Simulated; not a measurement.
# A self-consistent single point of CdO (Fm-3m, 2 atoms in the cell) with the unnamed code

Method: PBE, PAW files (plane waves; the unnamed code).

Input:

Unnamed-code input:
```yaml
crystal:
  lattice:
    - [0.00000000, 2.37209200, 2.37209200]
    - [2.37209200, 0.00000000, 2.37209200]
    - [2.37209200, 2.37209200, 0.00000000]
  atoms:
    - { symbol: Cd, position: [0.00000000, 0.00000000, 0.00000000] }
    - { symbol: O, position: [0.50000000, 0.50000000, 0.50000000] }
kpoints:
  mp_grid:
    grid: [10, 10, 10]
hamiltonian:
  xc: pbe
  pseudopotentials:
    paw: { folder: ./paw }
    kind: paw
scf:
  occupations:
    method: gaussian
    width: 0.2 eV
output:
  forces: true
  eigenvalues: true
  stress: true
```

Output, abridged:

```
WARN basis.ecutwfc = 420 eV, the default
WARN dft: RAYON_NUM_THREADS=1 ignored (pool sized by the plan → 1); use --threads N
Pseudopotentials: kind: paw
Pseudopotential: Cd, paw, valence charge 20
Pseudopotential: O, paw, valence charge 6
Crystal: 2 atoms, lattice volume = 26.695 Å³
Basis set: ecut = 420 eV, 531 PW (Γ), exchange–correlation on 48×48×48 points (8 copies of the dense FFT grid, shifted against one another)
Bands: 17, of which v1, the nominal top of the filled ones, is band 13 counted from 1 (12 counted from 0)
Symmetry: 48 space group operations
Space group: Fm-3m (ITA 225), of the structure as read, at distance tolerance 3.0e-5 Å
k-points: 47 of 1000
Initial density: superposition of atomic densities (chi_scale 0.1, normalization cell, long waves kept (reshape's long-wave potential 0.00 eV rms))
Initial wavefunctions: pseudopotential atomic-orbital guess
Eigensolver: davidson
Functional: x = pbe(κ = 0.804, μ = 0.2195149727645171), c = pbe(β = 0.06672455060314922)
SCF iter   1: F=—  HF=-8821.949016 eV  |F-HF|=—  |Δ(HF+E_count)|=         —  Δρ=9.05e-2  dr2=1.61e0  ethr=3.10e-3  ⟨swp⟩=4.1  Hψ=3342  notcnv=0
all-band conjugate gradients solve this SCF's bands
preconditioner: auto → none
SCF iter   2: F=—  HF=-8821.510627 eV  |F-HF|=—  |Δ(HF+E_count)|=   4.38e-1  Δρ=2.56e-2  dr2=5.72e-2  ethr=3.10e-3  ⟨swp⟩=2.0  Hψ=1739  notcnv=0
SCF iter   3: F=—  HF=-8821.508947 eV  |F-HF|=—  |Δ(HF+E_count)|=   1.68e-3  Δρ=9.59e-3  dr2=8.89e-3  ethr=2.20e-4  ⟨swp⟩=2.8  Hψ=1799  notcnv=0
SCF iter   4: F=—  HF=-8821.513252 eV  |F-HF|=—  |Δ(HF+E_count)|=   4.31e-3  Δρ=2.23e-3  dr2=8.28e-4  ethr=3.42e-5  ⟨swp⟩=2.6  Hψ=1101  notcnv=0
SCF iter   5: F=—  HF=-8821.513455 eV  |F-HF|=—  |Δ(HF+E_count)|=   2.02e-4  Δρ=2.10e-4  dr2=1.03e-5  ethr=3.18e-6  ⟨swp⟩=2.0  Hψ=1168  notcnv=0
SCF iter   6: F=—  HF=-8821.513467 eV  |F-HF|=—  |Δ(HF+E_count)|=   1.21e-5  Δρ=1.03e-5  dr2=1.73e-8  ethr=3.85e-10  ⟨swp⟩=3.9  Hψ=4094  notcnv=0
SCF iter   7: F=-8821.513467 eV  HF=-8821.513467 eV  |F-HF|=4.00e-11  |Δ(HF+E_count)|=   1.35e-8  Δρ=1.78e-6  dr2=4.38e-10  ethr=6.66e-11  ⟨swp⟩=2.0  Hψ=2559  notcnv=0
the last iteration of the SCF fills more bands at one k-point than at another …
SCF 1 converged in 7 iterations: F = -8821.513467 eV  dr2 = 4.38e-10
SCF converged after 7 iterations
Free energy (F): -8821.513467 eV
Harris-Foulkes:  -8821.513467 eV  (|F-HF|=4.00e-11)
Internal energy: -8821.512587 eV  (E = F + TS)
E sigma→0 (E₀):  -8821.513027 eV
Entropy (-TS):   -0.000880 eV (-0.440 meV/atom)
Fermi energy:    12.365983 eV
--- Per-component energies (eV) ---
  E_band       = -365.621381
  E_kinetic    = 607.859310
  E_local      = -3106.488424  (includes V_loc(G=0)·N_el)
  E_nonlocal   = 174.811505
  E_hartree    = 1423.853671
  E_xc         = -227.800968
  E_vxc        = -287.014056  (∫ρ·V_xc dr)
  E_paw        = -4263.136351  (= ΣΔE_a)
  E_vpaw       = -602.497169  (= ΣTr[D̂ρ^β])
  E_aug_tail   = 0.001130  (compensation charges beyond the density's cutoff)
  E_ewald      = -3430.612460
  E_smearing   = -0.000880  (= −TS)
  E_closure    = 0.000000  (closes the sum)
  Σ components = -8821.513467   (vs F -8821.513467, Δ=0.00e0)
--- Forces (eV/Å), atoms counted from 1 ---
  atom   1  Cd    -0.00000000     0.00000000     0.00000000
  atom   2  O      0.00000000     0.00000000     0.00000000
  max |Σ_I F_I| component: 8.58e-30 eV/Å
--- Stress (GPa, compression-positive) ---
        1.990701      -0.000000      -0.000000
       -0.000000       1.990701       0.000000
       -0.000000       0.000000       1.990701
  P = ⅓ Tr σ = 1.9907 GPa (19.907 kbar)
  The stress holds the Pulay correction. Without it, at fixed plane waves, as pw.x and ABINIT print it: P = 1.6735 GPa
--- Band table (eV; the first three rows and the last of 47) ---
  k-point 0: bands = ["-88.2862", "-49.3695", "-49.3695", "-49.3695", "-5.0412", "5.4584", "5.4584", "5.4584", "5.7453", "5.7453", "10.8572", "10.8572", "10.8572", "11.6443", "26.6074", "28.9492", "28.9492"]
  k-point 1: bands = ["-88.2861", "-49.3708", "-49.3697", "-49.3697", "-4.9768", "5.4224", "5.4746", "5.4746", "5.6843", "5.6843", "9.9676", "10.9850", "10.9850", "12.6788", "25.5012", "28.0406", "28.0406"]
  k-point 2: bands = ["-88.2859", "-49.3744", "-49.3702", "-49.3702", "-4.8029", "5.2865", "5.3737", "5.3737", "5.6859", "5.6859", "9.0682", "11.3074", "11.3074", "14.0279", "23.2601", "26.5188", "26.5188"]
  k-point 46: bands = ["-88.2851", "-49.3803", "-49.3779", "-49.3753", "-4.3517", "5.2322", "5.3667", "5.5126", "6.1021", "6.2864", "8.9521", "9.5074", "10.2744", "17.6875", "20.7132", "21.2396", "22.9804"]
```

The run converged in 7 iterations.

The starting cell comes from a database of computed structures (which also holds hypothetical and non-ambient phases and stackings), without a prior relaxation at this level. Its lattice was rescaled by a random factor within 2.5 % of one. The unnamed code's pressure includes its estimate of the finite-basis (Pulay) stress. The run gives no clean gap (levels at the Fermi energy touch, overlap or are partly filled at this smearing), which alone does not show that the compound is a metal.
